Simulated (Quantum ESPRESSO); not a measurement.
**Worked example: self-consistent single point of SrTe (I4mm, 2 atoms in the cell) in Quantum ESPRESSO**

Computed with PBE, PSlibrary PAW (PBE) pseudopotentials (plane waves; Quantum ESPRESSO).

Input as run:

```fortran
&control
    calculation = 'scf'
    prefix = 'pwscf'
    outdir = './work'
    pseudo_dir = './'
    tprnfor = .true.
    tstress = .true.
/
&system
    ibrav = 0
    nat = 2
    ntyp = 2
    ecutwfc = 45
    ecutrho = 315
    occupations = 'smearing'
    smearing = 'fermi-dirac'
    degauss = 0.0036749
/
&electrons
    conv_thr = 1e-10
    mixing_beta = 0.3
/
ATOMIC_SPECIES
Sr    87.6200  Sr.pbe-spn-kjpaw_psl.1.0.0.UPF
Te   127.6000  Te.pbe-n-kjpaw_psl.1.0.0.UPF
ATOMIC_POSITIONS crystal
Sr    0.0074850000    0.0074850000   -0.0074850000
Te    0.5000000000    0.5000000000    0.5000000000
K_POINTS automatic
3 3 3  0 0 0
CELL_PARAMETERS angstrom
   0.0000000000     3.3399900000     3.3399900000
   3.3399900000     0.0000000000     3.3399900000
   3.3399900000     3.3399900000     0.0000000000
```

The program printed (abridged):

```
     file Sr.pbe-spn-kjpaw_psl.1.0.0.UPF: wavefunction(s)  4P renormalized
     file Te.pbe-n-kjpaw_psl.1.0.0.UPF: wavefunction(s)  5S 5P renormalized
     Message from routine setup:
     using ibrav=0 with symmetry is DISCOURAGED, use correct ibrav instead
     G-vector sticks info
     --------------------
     sticks:   dense  smooth     PW     G-vecs:    dense   smooth      PW
     Sum        1735     979    283                47447    20395    3119

     bravais-lattice index     =            0
     lattice parameter (alat)  =       8.9260  a.u.
     unit-cell volume          =     502.8774 (a.u.)^3
     number of atoms/cell      =            2
     number of atomic types    =            2
     number of electrons       =        16.00
     number of Kohn-Sham states=           12
     kinetic-energy cutoff     =      45.0000  Ry
     charge density cutoff     =     315.0000  Ry
     scf convergence threshold =      1.0E-10
     mixing beta               =       0.3000
     number of iterations used =            8  plain     mixing
     Exchange-correlation= SLA  PW   PBX  PBC
                           (   1   4   3   4   0   0   0)

     crystal axes: (cart. coord. in units of alat)
               a(1) = (   0.000000   0.707107   0.707107 )
               a(2) = (   0.707107   0.000000   0.707107 )
               a(3) = (   0.707107   0.707107   0.000000 )

     reciprocal axes: (cart. coord. in units 2 pi/alat)
               b(1) = ( -0.707107  0.707107  0.707107 )
               b(2) = (  0.707107 -0.707107  0.707107 )
               b(3) = (  0.707107  0.707107 -0.707107 )

     ./Sr.pbe-spn-kjpaw_psl.1.0.0.UPF
     Pseudo is Projector augmented-wave + core cor, Zval = 10.0
     Shape of augmentation charge: PSQ
     Using radial grid of 1221 points,  6 beta functions with:
     Q(r) pseudized with 0 coefficients

     ./Te.pbe-n-kjpaw_psl.1.0.0.UPF
     Pseudo is Projector augmented-wave + core cor, Zval =  6.0
     Shape of augmentation charge: PSQ
     Using radial grid of 1245 points,  6 beta functions with:
     Q(r) pseudized with 0 coefficients

     atomic species   valence    mass     pseudopotential
     Sr               10.00    87.62000     Sr( 1.00)
     Te                6.00   127.60000     Te( 1.00)

      8 Sym. Ops. (no inversion) found

   Cartesian axes

     site n.     atom                  positions (alat units)
         1        Sr     tau(   1) = (   0.0000000   0.0000000   0.0105854  )
         2        Te     tau(   2) = (   0.7071068   0.7071068   0.7071068  )

     number of k points=     6  Fermi-Dirac smearing, width (Ry)=  0.0037
                       cart. coord. in units 2pi/alat
        k(    1) = (   0.0000000   0.0000000   0.0000000), wk =   0.0740741
        k(    2) = (   0.2357023   0.2357023  -0.2357023), wk =   0.5925926
        k(    3) = (   0.4714045   0.0000000   0.0000000), wk =   0.2962963
        k(    4) = (  -0.0000000  -0.4714045   0.4714045), wk =   0.5925926
        k(    5) = (   0.0000000   0.0000000   0.4714045), wk =   0.1481481
        k(    6) = (   0.4714045   0.4714045  -0.0000000), wk =   0.2962963

     Dense  grid:    47447 G-vectors     FFT dimensions: (  54,  54,  54)

     Smooth grid:    20395 G-vectors     FFT dimensions: (  40,  40,  40)

     Initial potential from superposition of free atoms

     starting charge      15.9924, renormalised to      16.0000

     Self-consistent Calculation

     iteration #  1     ecut=    45.00 Ry     beta= 0.30
     Davidson diagonalization with overlap
     ethr =  1.00E-02,  avg # of iterations =  9.2

     Threshold (ethr) on eigenvalues was too large:
     Diagonalizing with lowered threshold

     Davidson diagonalization with overlap
     ethr =  2.76E-04,  avg # of iterations =  3.7

     total energy              =    -623.10292019 Ry
     estimated scf accuracy    <       0.04291137 Ry

     iteration #  2     ecut=    45.00 Ry     beta= 0.30
     Davidson diagonalization with overlap
     ethr =  2.68E-04,  avg # of iterations =  2.8

     total energy              =    -623.10446775 Ry
     estimated scf accuracy    <       0.01072797 Ry

     iteration #  3     ecut=    45.00 Ry     beta= 0.30
     Davidson diagonalization with overlap
     ethr =  6.70E-05,  avg # of iterations =  3.8

     total energy              =    -623.10656679 Ry
     estimated scf accuracy    <       0.00120415 Ry

   [... 6 blocks of this kind left out ...]

     iteration # 10     ecut=    45.00 Ry     beta= 0.30
     Davidson diagonalization with overlap
     ethr =  1.07E-11,  avg # of iterations =  2.3

     total energy              =    -623.10678515 Ry
     estimated scf accuracy    <          3.6E-10 Ry

     iteration # 11     ecut=    45.00 Ry     beta= 0.30
     Davidson diagonalization with overlap
     ethr =  2.25E-12,  avg # of iterations =  2.0

     End of self-consistent calculation

          k = 0.0000 0.0000 0.0000 (  2637 PWs)   bands (ev):

   -29.2690 -11.2591 -11.2586 -11.2586  -4.4996   5.4327   5.4335   5.4335
     8.2416   8.6990   8.7025   8.7026

          k = 0.2357 0.2357-0.2357 (  2551 PWs)   bands (ev):

   -29.2659 -11.3513 -11.2633 -11.2630  -4.0439   3.1325   4.5553   4.5560
     8.8286   9.9202   9.9203  11.0642

   [... 4 blocks of this kind left out ...]

     the Fermi energy is     6.4077 ev

!    total energy              =    -623.10678515 Ry
     estimated scf accuracy    <          8.9E-12 Ry
     smearing contrib. (-TS)   =      -0.00000000 Ry
     internal energy E=F+TS    =    -623.10678515 Ry

     The total energy is F=E-TS. E is the sum of the following terms:
     one-electron contribution =     -15.95879598 Ry
     hartree contribution      =      14.04498614 Ry
     xc contribution           =     -35.03378671 Ry
     ewald contribution        =     -59.75068883 Ry
     one-center paw contrib.   =    -526.40849977 Ry

     convergence has been achieved in  11 iterations

     Forces acting on atoms (cartesian axes, Ry/au):

     atom    1 type  1   force =    -0.00000000    0.00000000   -0.00425211
     atom    2 type  2   force =     0.00000000   -0.00000000    0.00425211

     Total force =     0.006013     Total SCF correction =     0.000002

          total   stress  (Ry/bohr**3)                   (kbar)     P=        9.57
   0.00006290   0.00000000   0.00000000            9.25        0.00        0.00
   0.00000000   0.00006290   0.00000000            0.00        9.25        0.00
   0.00000000   0.00000000   0.00006946            0.00        0.00       10.22

   JOB DONE.
```

The run converged in 11 iterations.

The starting cell has typed, rounded lattice constants, without a prior relaxation at this level. Its lattice was rescaled by up to half a per cent. One atom was moved a little off its site on purpose.

Cost on one core of a shared machine: roughly 30 s.
